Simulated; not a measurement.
Results of PBE-D3(BJ) (plane waves, PAW) for rock-salt ZnO (high-pressure phase).

Run with plane-wave cutoff 520 eV, 14×14×14 k mesh, Fermi–Dirac smearing 0.01 eV, scalar-relativistic PAW data made under PBE.

Energies at three volumes about the minimum:

| V (Å³/atom) | E − E_lowest (meV/atom) |
|---|---|
| 9.691 | 2.25 |
| 9.889 | 0.00 |
| 10.087 | 2.09 |

**Question.** Fit a parabola by hand: where is the minimum, what lattice constant follows, and what is the bulk modulus?

**Answer.** Slopes: (0.00 − 2.25)/(9.889 − 9.691) = -11.364 and (2.09 − 0.00)/(10.087 − 9.889) = 10.556 meV/Å³. Curvature E″ = 2 × (10.556 − (-11.364))/(10.087 − 9.691) = 110.707 meV/Å⁶. From the middle of the first interval, the slope vanishes at V0 = 9.7900 − (-11.364)/110.707 = 9.893 Å³/atom. B = V0 E″ = 9.893 × 110.707 meV/Å³ × 0.1602 GPa per meV/Å³ = 175 GPa. With 8 atoms in the cube, a = (8 × 9.893)^(1/3) = 4.293 Å. The full Birch–Murnaghan fit to all volumes gives V0 = 9.889 Å³/atom and B0 = 176 GPa.

Note: the relaxation could not lower the start's symmetry, so the cell can be a saddle point above a distorted one.
